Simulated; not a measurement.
**InAs: response to strain**

The reference is InAs in the zinc blende structure (space group F-43m, No. 216; a = 6.187 Å). Axes: x, y, z lie along the cube axes.

Strains are applied to the cell and any free atomic positions relax; under biaxial strain the out-of-plane vector relaxes too; under stress the whole cell relaxes.

Computed with PBE (PAW; 420 eV plane waves; without spin-orbit coupling).

Notes on the quantities. energy relative to the base: free energy F.

| change | energy relative to the base | space group | volume per atom |
|---|---|---|---|
| base | 0 meV/atom | F-43m (No. 216) | 29.60 Å³ |
| biaxial strain −4.91 %, plane normal [001], relaxed out of plane | +34 meV/atom | I-4m2 (No. 119) | 28.12 Å³ |
| biaxial strain −0.84 %, plane normal [001], relaxed out of plane | +0.9 meV/atom | I-4m2 (No. 119) | 29.36 Å³ |
| biaxial strain −2.84 %, plane normal [110], relaxed out of plane | +15 meV/atom | Imm2 (No. 44) | 28.54 Å³ |
| biaxial strain −2.87 %, plane normal [111], relaxed out of plane | +17 meV/atom | R3m (No. 160) | 28.40 Å³ |
| uniaxial strain ε_yy = +5.47 % | +19 meV/atom | I-4m2 (No. 119) | 31.22 Å³ |
| uniaxial strain ε_zz = +2.94 % | +5.5 meV/atom | I-4m2 (No. 119) | 30.47 Å³ |
| uniaxial stress, 5 GPa compression along x | +0.293 eV/atom | I-4m2 (No. 119) | 22.79 Å³ |
| uniaxial stress, 8 GPa compression along x | +0.332 eV/atom | I-4m2 (No. 119) | 22.56 Å³ |
| uniaxial stress, 5 GPa tension along x | +42 meV/atom | I-4m2 (No. 119) | 30.62 Å³ |

The mesh was chosen for an insulator and is coarse for the gapless case. Stability under load was not tested beyond the relaxation. The final runs are not spin-polarised. Under uniaxial stress, 5 GPa compression along x and uniaxial stress, 8 GPa compression along x the cell changed shape so far that it is another structure.
